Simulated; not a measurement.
**Band offsets of alloy layers against Si (zinc blende type)**

Offsets in eV, alloy less pure layer; each alloy is one fixed pattern in a 16-atom cell, repeated, and so ordered; HSE06 edges stand on the PBE line-up. Materials are held in the type named, stable or not.

Levels used, each named beside its values: PBE (plane waves to 420 eV, PAW); HSE06 (plane waves to 420 eV, PAW). Geometries and values that name no level are of the first. Scalar-relativistic, without spin–orbit coupling; PBE gaps are too small against experiment. HSE06 ran on meshes of its own (5×5×4, 2×2×3, 5×4×5, 2×2×4 and others); its edges and gaps are taken over the mesh and over extra points off it, mostly where PBE has its edges.

| alloy | plane | in-plane lattice | ΔEv PBE | ΔEc PBE | ΔEv HSE06 | ΔEc HSE06 | slope in the alloy (MV/cm × e) |
|---|---|---|---|---|---|---|---|
| (1) Si0.5Ge0.5 | 001 | Si | +0.42 | +0.10 | +0.43 | +0.08 | – |
| (2) Si0.75Ge0.25 | 001 | Si | +0.19 | -0.02 | +0.19 | -0.02 | – |
| (3) Si0.875Ge0.125 | 001 | Si | +0.10 | +0.02 | +0.09 | +0.02 | – |
| (4) Si0.5Ge0.5 | 110 | Ge | +0.17 | +0.09 | +0.17 | +0.16 | – |
| (5) Si0.75Ge0.25 | 110 | Ge | +0.15 | 0.00 | +0.17 | +0.05 | – |
| (6) Si0.5Ge0.5 | 110 | Si | +0.45 | +0.03 | ___ | +0.03 | – |

### Question
What belongs in the gaps?

### Answer

- (6) Si0.5Ge0.5, ΔEv HSE06: +0.46
